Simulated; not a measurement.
The reference is InP in the zinc blende structure (space group F-43m, No. 216; a = 5.9598 Å). Axes: x, y, z lie along the cube axes.

Method: PBE/PAW, no spin-orbit coupling, earlier PAW set.

Before the change:

The band gap comes out as 0.44 eV.

Modification: tensor shear ε_xy = −1.59 % (engineering shear γ = -0.0318); the atoms relax in the strained cell.

Q: Estimate the effect on the band gap and stress.

A: The band gap decreases by 0.11 eV to 0.33 eV; the stress (xx, yy, zz, yz, xz, xy; compression positive) comes out as (0.02, 0.02, -0.01, 0.00, 0.00, 1.32) GPa.

Stability against distortions was not tested.
